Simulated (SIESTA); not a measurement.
SIESTA run on Mg6ZnMo (Amm2, 8 atoms in the cell): relaxation of cell and atoms.

Method: GGA PBEsol, numerical atomic orbitals TZP, PseudoDojo PBEsol standard norm-conserving potentials (rewritten from UPF to PSML) (SIESTA).

```xyz
8
Lattice="4.8470 0.0000 0.0000 0.0000 3.0180 5.3401 0.0000 -3.0180 5.3401" Properties=species:S:1:pos:R:3 pbc="T T T"
Mg     2.4235     1.5232     4.4734
Mg     2.4235    -1.5232     4.4734
Mg     0.0000     1.4561     6.2742
Mg     0.0000    -1.4561     6.2742
Mg     0.0000     0.0000     3.5048
Mg     0.0000     0.0000     8.7978
Zn     2.4235     0.0000     1.7710
Mo     2.4235     0.0000     7.1517
```

Reference input (self-consistent single point, DFT, GGA PBEsol, numerical atomic orbitals TZP, PseudoDojo PBEsol standard norm-conserving potentials (rewritten from UPF to PSML)): XC.functional = GGA; XC.authors = PBEsol; potentials = PseudoDojo PBEsol standard; PAO.BasisSize = TZP; PAO.EnergyShift = 0.01 Ry; MeshCutoff = 300 Ry; kgrid.MonkhorstPack = 4 4 4; OccupationFunction = FD; ElectronicTemperature = 100 meV; MaxSCFIterations = 150; SCF.Mixer.Method = Broyden; SCF.Mixer.Weight = 0.25. This run's input differs from it in these lines:

```diff
@@ -33,3 +33,3 @@
 PAO.EnergyShift              0.01 Ry
-MeshCutoff                   300 Ry
+MeshCutoff                   180 Ry
 %block kgrid.MonkhorstPack
@@ -48,2 +48,7 @@
 Diag.ParallelOverK           true
+MD.TypeOfRun                 CG
+MD.Steps                     40
+MD.MaxForceTol               0.02 eV/Ang
+MD.VariableCell              true
+MD.MaxStressTol              0.05 GPa
 WriteForces                  true
```

Log, with long lists cut:

```
        iscf     Eharris(eV)        E_KS(eV)     FreeEng(eV)     dDmax    Ef(eV) dHmax(eV)
   scf:    1   -16313.851218   -16958.456481   -16958.666889  4.230592 -1.282557130.893922
   scf:    2   -17001.595837   -17210.393150   -17210.523517  2.443055 -2.104391 49.861050
   scf:    3   -17188.541947   -17243.230261   -17243.352763  1.269200 -3.654969 25.624726
   scf:    4   -17252.556417   -17261.337196   -17261.523772  0.571390 -2.889521 23.695215
   scf:    5   -17272.479349   -17268.842508   -17268.999931  0.566742 -3.113091  7.672609
   [... 4 lines left out ...]
   scf:   10   -17269.612750   -17269.612933   -17269.782941  0.001632 -3.130545  0.013103
   scf:   11   -17269.612870   -17269.612902   -17269.782947  0.000550 -3.131170  0.002923
   scf:   12   -17269.612899   -17269.612901   -17269.782948  0.000146 -3.131488  0.001265
   scf:   13   -17269.612908   -17269.612904   -17269.782948  0.000062 -3.131632  0.000910
SCF Convergence by DM+H criterion
max |DM_out - DM_in|         :     0.0000620019
max |H_out - H_in|      (eV) :     0.0009102078
SCF cycle converged after 13 iterations

Using DM_out to compute the final energy and forces

siesta: E_KS(eV) =           -17269.6129

siesta: E_KS - E_eggbox =    -17269.6129

siesta: Atomic forces (eV/Ang):
     1   -0.000000   -0.118514   -0.072264
     2   -0.000000    0.118514   -0.072264
     3   -0.000000    0.137106   -0.024593
     4   -0.000000   -0.137106   -0.024593
     5   -0.000000    0.000000   -0.107653
     6   -0.000000   -0.000000    0.059364
     7   -0.000000    0.000000    0.000379
     8   -0.000000   -0.000000    0.060375
   Tot   -0.000000    0.000000   -0.181248
   Max    0.137106
   Res    0.063278    sqrt( Sum f_i^2 / 3N )
   Max    0.137106    constrained

   [... lines left out ...]
siesta: Pressure (static):         -6.22473440  kBar
siesta: Pressure (total):         -6.22473440  kBar
No target stress found, assuming hydrostatic MD.TargetPressure.
Target stress (kBar)
outcell: Cell volume (Ang**3)        :    154.3427
        iscf     Eharris(eV)        E_KS(eV)     FreeEng(eV)     dDmax    Ef(eV) dHmax(eV)
siesta: Pressure (static):         -0.13127525  kBar
siesta: Pressure (total):         -0.13127525  kBar
outcell: Cell volume (Ang**3)        :    154.3427
siesta: FreeEng =    -17269.826584
   [... lines left out ...]

             -0.227

mulliken: Qtot =       94.000

Mulliken Atomic Populations:
Atom #   charge [q] valence [e]  Species
     1    -0.071845   10.071845  Mg
     2    -0.071844   10.071844  Mg
     3    -0.077798   10.077798  Mg
     4    -0.077798   10.077798  Mg
     5    -0.371741   10.371741  Mg
     6    -0.119786   10.119786  Mg
     7     0.688675   19.311325  Zn
     8     0.102136   13.897864  Mo
 Total     0.000000
```

The run converged. 

Summary of the result:
* **Free energy E − TS**: -17269.8266 eV
* **Fermi level (on the code's own zero)**: -3.12 eV
* **Pressure**: -0.01 GPa
* **Largest force (vector length)**: 0.019 eV/Å
* **Final cell**: a = 4.823 Å, b = c = 6.167 Å, α = 57.28°, β = γ = 90.00°
* **Final volume per atom**: 19.29 Å³
* **Relaxation steps**: 34

The starting cell comes from a database of computed structures (which also holds hypothetical and non-ambient phases and stackings), without a prior relaxation at this level. Spin polarisation is off. Values carry the incompleteness of an atom-centred basis.

Cost on one core of a shared machine: roughly 8 min.
